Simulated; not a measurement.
Run on O₂ (C2/m, 2 atoms in the cell): relaxation of the atoms.

Method of the run: LDA (PW92), default PAW files made with PBE (plane waves).

The change in words: one atom moved by 0.15 angstrom; relax: default → atoms; relax.f_tol: default → 0.03 eV/Å. Reference geometry:
```
O2
1.0
    2.86566    -1.67073     0.00000
    2.86566     1.67073     0.00000
   -2.40646     0.00000     3.66528
O
2
Direct
  0.02545   0.02545   0.15557
  0.97455   0.97455   0.84443
```

Reference input (self-consistent single point, DFT, LDA (PW92), plane waves, default PAW files made with PBE): basis.ecutwfc = 420 eV; kpoints.mp_grid.grid = 9 9 7; hamiltonian.xc = lda; hamiltonian.pseudopotentials = {kind: paw} (the program's default PAW files); scf.occupations.method = fixed. This run's input differs from it in these lines:

```diff
@@ -6,3 +6,3 @@
   atoms:
-    - { symbol: O, position: [0.025450, 0.025450, 0.155570] }
+    - { symbol: O, position: [0.042633, 0.042633, 0.196495] }
     - { symbol: O, position: [0.974550, 0.974550, 0.844430] }
@@ -17,2 +17,4 @@
   occupations: { method: fixed }
+relax:
+  f_tol: 0.03
 output:
```

The program printed (abridged):

```
   [... SCF lines of the steps left out ...]
relax step   1: F+E_penalty+E_count = -1103.40627835 eV  Δ(F+E_penalty+E_count) = +0.000e0 eV  max|allowed force component| = 6.627e0 eV/Å  Δτ_max = 0.0000 Å  (7 SCF iters, dr2 threshold 2.25e-5 eV, accepted)
relax step   2: F+E_penalty+E_count = -1103.78124641 eV  Δ(F+E_penalty+E_count) = -3.750e-1 eV  max|allowed force component| = 5.902e0 eV/Å  Δτ_max = 0.1972 Å  (6 SCF iters, dr2 threshold 1.00e-4 eV, accepted)
   [... lines left out ...]
relax step   5: F+E_penalty+E_count = -1104.19225683 eV  Δ(F+E_penalty+E_count) = -1.914e-2 eV  max|allowed force component| = 1.693e-1 eV/Å  Δτ_max = 0.0158 Å  (5 SCF iters, dr2 threshold 1.00e-4 eV, accepted)
relax step   6: F+E_penalty+E_count = -1104.19263780 eV  Δ(F+E_penalty+E_count) = -3.810e-4 eV  max|allowed force component| = 1.890e-2 eV/Å  Δτ_max = 0.0047 Å  (4 SCF iters, dr2 threshold 1.79e-6 eV, accepted)
relax step   7: F+E_penalty+E_count = -1104.19263788 eV  Δ(F+E_penalty+E_count) = -8.027e-8 eV  max|allowed force component| = 1.880e-2 eV/Å  Δτ_max = 0.0000 Å  (2 SCF iters, accepted)
WARN: the bands overlap at the fill by count (6 filled at each k-point of a channel) …
the relaxation is at rest under the 4 symmetry operations that the run kept from its start: a minimum is not shown …
   [... lines left out ...]
Free energy (F): -1104.192638 eV
Fermi energy:    -0.410492 eV
   [... lines left out ...]
--- Relaxed structure (7 steps of the walk, 6 accepted, 0 SCFs on fresh bases) ---
  F+E_penalty+E_count = -1104.19263788 eV   max|allowed force component| = 1.880e-2 eV/Å
  atoms:
    - { symbol: O, position: [0.07861369468704989, 0.07861369468704989, 0.184103145891021] }
    - { symbol: O, position: [0.93856930531295, 0.93856930531295, 0.8568218541089789] }
```

The run converged, but not on the ground state of solid oxygen: it was not spin-polarised, whereas O₂ molecules carry magnetic moments. Its fixed occupations also fill six bands at every k-point although the bands overlap by 0.47 eV, so the Fermi level below is only the highest filled level.

Summary of the result:
- Free energy E − TS (on the zero of these files) = -1104.1926 eV
- Fermi level (on the code's own zero) = -0.41 eV
- Pressure = -4.10 GPa
- Largest force (vector length) = 0.024 eV/Å
- Relaxation steps = 7

The starting cell comes from a database of computed structures (which also holds hypothetical and non-ambient phases and stackings), without a prior relaxation at this level. Its lattice was rescaled by up to half a per cent. For this run, on top of that: one atom moved by 0.15 angstrom. The relaxation keeps the symmetry of its start, so its end need not be a minimum. The program's pressure includes its estimate of the finite-basis (Pulay) stress. Without the estimate this run gives -5.12 GPa.

Keys are those of the program.
